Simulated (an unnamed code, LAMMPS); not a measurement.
**Ladder of methods for the lattice parameter c of α-quartz-type GeO2 (metastable phase)**

Reference value: 5.652 Å (measured, temperature not stated, not corrected to a static lattice; as tabulated in Saito and Ono (2011), arXiv:1008.4998).

Task: What do ionic model pedone2006, PBE, PBE-D3(BJ), r²SCAN-D4, HSE06 give, and how far is each from the reference?

Result: 
| level (code) | value (Å) | difference (%) |
|---|---|---|
| ionic model pedone2006 (rigid ions, LAMMPS) | 5.955 | +5.36 |
| PBE (unnamed code) | 5.769 | +2.07 |
| PBE-D3(BJ) (unnamed code) | 5.720 | +1.20 |
| r²SCAN-D4 (unnamed code) | 5.656 | +0.07 |
| HSE06 (unnamed code) | 5.700 | +0.85 |

The reference's temperature isn't stated, so close values are not ranked against it. Off by more than 1.75 %, or 2.45 % on the side where a correction would as a rule narrow the miss (bounds picked here): ionic model pedone2006 (+5.36 %), PBE (+2.07 %).

The reference isn't brought to a static lattice, while the calculations are for one, so the differences are not the levels' errors alone.  Cutoffs and k meshes differ between the levels. The unnamed code's density-functional and Hartree–Fock values are scalar-relativistic unless marked +SOC, with PAW data made under PBE.

Empirical potentials (ionic model pedone2006) are fitted to chosen data: where that held the value shown, agreement is built in, and what lay outside the fit can be far off.

Differences are worked out from the printed values.

The unnamed code is a program for electronic structure.
